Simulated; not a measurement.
Start of a relaxation of Co, three planes-slab (3 atoms) (started ferromagnetic):

```
CELL_PARAMETERS angstrom
      2.47000     0.00000     0.00000
     -1.23500     2.13908     0.00000
      0.00000     0.00000    22.00000
ATOMIC_POSITIONS crystal
  Co 0.33333 0.66667 0.40909
  Co 0.66667 0.33333 0.50000
  Co 0.33333 0.66667 0.59091
```
Starting moments (μB, in the order of the record's atoms Co Co Co): 1.7 1.7 1.7.

The numbers are results of PBE+D3(BJ) (plane waves to 420 eV, PAW), not measurements. Scalar-relativistic, without spin–orbit coupling. Its k-point mesh 21×21×1, Fermi–Dirac width 0.05 eV.

Held fixed: cell quantities c, alpha, beta; free forces relaxed under 0.01 eV/Å.

### Question
What does it relax into, and how much energy is released?

### Answer
The energy falls by 0.031 eV, and the end has space group P-6m2, which the start had and the run cannot lower.

```
CELL_PARAMETERS angstrom
      2.42710     0.00000     0.00000
     -1.21355     2.10193     0.00000
      0.00000     0.00000    22.00000
ATOMIC_POSITIONS crystal
  Co 0.33333 0.66667 0.40867
  Co 0.66667 0.33333 0.50000
  Co 0.33333 0.66667 0.59133
```
Starting moments (μB, in the order of the record's atoms Co Co Co): 1.7 1.7 1.7.
